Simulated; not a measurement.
A self-consistent single point of As₂Pt (Pa-3, 12 atoms in the cell) with the unnamed code.

Method: PBEsol, PAW files made with PBE (plane waves; the unnamed code).

```
CELL_PARAMETERS angstrom
      6.06062     0.00000     0.00000
      0.00000     6.06062     0.00000
      0.00000     0.00000     6.06062
ATOMIC_POSITIONS crystal
  As 0.38409 0.38409 0.38409
  As 0.61591 0.61591 0.61591
  As 0.11591 0.61591 0.88409
  As 0.88409 0.38409 0.11591
  As 0.88409 0.11591 0.61591
  As 0.11591 0.88409 0.38409
  As 0.61591 0.88409 0.11591
  As 0.38409 0.11591 0.88409
  Pt 0.00000 0.00000 0.00000
  Pt 0.50000 0.00000 0.50000
  Pt 0.50000 0.50000 0.00000
  Pt 0.00000 0.50000 0.50000
```

Reference input (self-consistent single point, DFT, PBEsol, plane waves, PAW files made with PBE): basis.ecutwfc = 30.9 Ry; kpoints.mp_grid.grid = 3 3 3; kpoints.mp_grid.shift = 0.5 0.5 0.5; hamiltonian.xc = pbesol; hamiltonian.pseudopotentials = {kind: paw} (the program's default PAW files); scf.occupations.method = cold; scf.occupations.width = 0.0073 Ry. This run's input differs from it in these lines:

Unnamed-code input:
```diff
@@ -19,3 +19,3 @@
 basis:
-  ecutwfc: 30.9 Ry
+  ecutwfc: 54.0 Ry
 kpoints:
```

The program printed (abridged):

```
SCF iter   1: F=—  HF=-88057.164016 eV  |F-HF|=—  |Δ(HF+E_count)|=         —  Δρ=9.50e-2  dr2=2.54e1  ethr=3.10e-3  ⟨swp⟩=5.8  Hψ=1556  notcnv=0
all-band conjugate gradients solve this SCF's bands
preconditioner: auto → Resta (q_TF=auto, 2.662 Å⁻¹)
SCF iter   2: F=—  HF=-88053.241177 eV  |F-HF|=—  |Δ(HF+E_count)|=    3.92e0  S|Δr|=    0.00e0  Δρ=4.38e-2  dr2=5.25e0  ethr=3.10e-3  ⟨swp⟩=2.0  Hψ=660  notcnv=0  defer=60
   [... lines left out ...]
SCF iter   8: F=-88052.281180 eV  HF=-88052.281180 eV  |F-HF|=4.02e-9  |Δ(HF+E_count)|=   6.88e-7  S|Δr|=   1.44e-7  Δρ=4.63e-6  dr2=4.97e-8  ethr=5.21e-11  ⟨swp⟩=9.5  Hψ=2189  notcnv=0
Mixer restart at iter 8: flushing history
SCF iter   9: F=—  HF=-88052.281221 eV  |F-HF|=—  |Δ(HF+E_count)|=         —  Δρ=8.66e-7  dr2=1.54e-9  ethr=2.59e-11  ⟨swp⟩=2.0  Hψ=548  notcnv=0
SCF iter  10: F=-88052.281221 eV  HF=-88052.281221 eV  |F-HF|=5.82e-11  |Δ(HF+E_count)|=  1.46e-10  S|Δr|=  6.91e-11  Δρ=3.18e-7  dr2=2.83e-10  ethr=1.00e-12  ⟨swp⟩=2.0  Hψ=864  notcnv=0
SCF 1 converged in 10 iterations: F = -88052.281221 eV  dr2 = 2.83e-10
Stability not checked (fill_not_monotonic)
Free energy (F): -88052.281221 eV
F+E_penalty+E_count: -88052.281221 eV  (lagrangian_ev)
Internal energy: -88052.281221 eV  (E = F + TS)
E sigma→0 (E₀):  -88052.281221 eV
Fermi energy:    13.600298 eV
Smearing:        width narrowed from 0.0993 eV (input) to 0.0855 eV after iteration 8, whose occupations did not sum to the number of electrons (Fermi level in …
--- Forces (eV/Å), atoms counted from 1 ---
  atom   1  As    -0.12387675    -0.12387675    -0.12387675
   [... lines left out ...]
  atom  12  Pt     0.00000000    -0.00000000    -0.00000000
--- Stress (GPa, compression-positive) ---
       -5.715301      -0.000000       0.000000
       -0.000000      -5.715301       0.000000
        0.000000       0.000000      -5.715301
  P = ⅓ Tr σ = -5.7153 GPa (-57.153 kbar)
  The stress holds the Pulay correction. Without it, at fixed plane waves, as pw.x and ABINIT print it: P = -5.7164 GPa
```

The run converged in 10 iterations. Against the reference run the free energy goes down by 1.5 meV/atom, the pressure hardly changes (-5.70 to -5.72 GPa), the largest force moves little (0.214 to 0.215 eV/Å) and the gap on the mesh hardly changes (0.691 to 0.692 eV).

The starting cell comes from a database of computed structures (which also holds hypothetical and non-ambient phases and stackings), without a prior relaxation at this level. Its lattice was rescaled by a random factor within 2.5 % of one. Spin-orbit coupling is off. The unnamed code's pressure includes its estimate of the finite-basis (Pulay) stress. The shifted mesh does not hold Γ, so a gap read on it misses any band edge there.
